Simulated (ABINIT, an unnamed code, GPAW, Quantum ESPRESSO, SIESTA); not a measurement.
## One structure in several programs: TaSeS (P3m1, 3 atoms in the cell)

Self-consistent single point.

```yaml
crystal:
  lattice:
    - [3.45908, 0.00000, 0.00000]
    - [-1.72954, 2.99565, 0.00000]
    - [0.00000, 0.00000, 6.44795]
  atoms:
    - { symbol: Ta, position: [0.00000, 0.00000, 0.01060] }
    - { symbol: Se, position: [0.66667, 0.33333, 0.74391] }
    - { symbol: S, position: [0.33333, 0.66667, 0.24549] }
```

Shared settings, as the unnamed code writes them: kpoints.mp_grid.grid = 6 6 3; scf.occupations.method = gaussian; scf.occupations.width = 0.02 Ry. Potentials and cutoffs stand in the table.

```json
[
 {"code": "GPAW", "model": "PBEsol, GPAW PAW datasets PBEsol (made by gpaw-setup)", "pressure (GPa)": "-6.28", "largest force (eV/Å)": "0.743", "cutoff": "550 eV"},
 {"code": "unnamed code", "model": "PBEsol, PAW files made with PBE", "pressure (GPa)": "-6.44", "largest force (eV/Å)": "0.773", "cutoff": "default"},
 {"code": "Quantum ESPRESSO", "model": "PBEsol, GBRV 1.5 ultrasoft (PBESOL) pseudopotentials", "pressure (GPa)": "-6.94", "largest force (eV/Å)": "0.766", "cutoff": "40 Ry"},
 {"code": "SIESTA", "model": "GGA PBEsol, numerical atomic orbitals DZP, PseudoDojo PBEsol standard norm-conserving potentials (rewritten from UPF to PSML)", "pressure (GPa)": "-5.59", "largest force (eV/Å)": "0.688", "cutoff": "grid 300 Ry"},
 {"code": "ABINIT", "model": "PBEsol, norm-conserving pseudopotentials (PseudoDojo nc-sr-04 PBEsol standard)", "pressure (GPa)": "-6.39", "largest force (eV/Å)": "0.762", "cutoff": "86 Ry"}
]
```

Size of the force on each atom (eV/Å): Sizes of forces hide their directions.

| code | Ta1 | Se2 | S3 |
|---|---|---|---|
| GPAW | 0.059 | 0.743 | 0.685 |
| unnamed code | 0.054 | 0.773 | 0.718 |
| Quantum ESPRESSO | 0.052 | 0.766 | 0.714 |
| ABINIT | 0.034 | 0.762 | 0.727 |

On the unnamed code's run: spin-orbit coupling is off. Spin polarisation is off; with an odd number of electrons in the cell that forces a metal, and a magnetic state may lie lower.

The spread over the programs that give each value: pressure within 1.35 GPa; largest force within 0.085 eV/Å.

SIESTA uses small atom-centred bases, whose incompleteness enters pressures, forces and empty levels differently from a plane-wave cutoff. The unnamed code's pressure is given at a fixed set of plane waves, as the other plane-wave codes print theirs.

On the base mesh (9 9 4) the same programs gave: the unnamed code pressure -6.55 GPa; Quantum ESPRESSO pressure -7.06 GPa; ABINIT pressure -6.50 GPa; GPAW pressure -6.40 GPa; SIESTA pressure -5.73 GPa. The force on Ta is only 0.011 eV/Å there in the unnamed code and 0.018 eV/Å in GPAW, so most of its size in the table above comes from the coarser 6 6 3 mesh.

The starting cell comes from a database of computed structures (which also holds hypothetical and non-ambient phases and stackings), without a prior relaxation at this level. Its lattice was rescaled by a random factor within 2.5 % of one.

Left out of this page: CP2K (on another mesh); Elk (not drawn, or without a comparable value).

Keys are those of the unnamed code.
